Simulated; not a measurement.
An input (plane-wave PAW DFT at the PBEsol+U (U_eff on d states: Ni 6.20 eV) level (420 eV), no spin-orbit coupling):

Input:
```yaml
crystal:
  lattice:
    - [2.4393561506, 1.4083629302, 4.349558898]
    - [-2.4393561506, 1.4083629302, 4.349558898]
    - [0, -2.8167258603, 4.349558898]
  atoms:
    - { symbol: Zn, position: [0.5, 0.5, 0.5] }
    - { symbol: Ni, position: [0, 0, 0] }
    - { symbol: F, position: [0.6315550327, 0.9003449372, 0.2302984939] }
    - { symbol: F, position: [0.3684449673, 0.0996550628, 0.7697015061] }
    - { symbol: F, position: [0.9003449372, 0.2302984939, 0.6315550327] }
    - { symbol: F, position: [0.0996550628, 0.7697015061, 0.3684449673] }
    - { symbol: F, position: [0.2302984939, 0.6315550327, 0.9003449372] }
    - { symbol: F, position: [0.7697015061, 0.3684449673, 0.0996550628] }
basis: { ecutwfc: 420, ecutrho_ratio: 4, xc_grid: 2, fft_grid_basis: typed }
kpoints: { mp_grid: { grid: [8, 8, 8] } }
hamiltonian:
  xc: pbesol
  dispersion: none
  pseudopotentials: { kind: paw }
  hubbard:
    projectors: ortho-atomic
    sites:
      - { species: Ni, l: d, u_eff: 6.2 }
scf: { occupations: { method: fermi_dirac, width: 0.05 }, convergence: { dr2_threshold: 0.0000000008 } }
output: { forces: true, stress: true }
```

Question: Which symmetry and how many k-points will the program report, and about how many plane waves at Γ?

Answer: Space group R-3 (ITA 148) with 6 operations, k-points 90 of 512, and 1779 plane waves at Γ.

Stability against distortions was not tested. Seeded moments were not kept for the base. The final runs are not spin-polarised. The cell is ZnNiF₆ (space group R-3, No. 148; non-magnetic; a cell from a computed database, its experimental status unchecked). The U values are a database's picks, fitted on other projectors than the ortho-atomic ones used here.
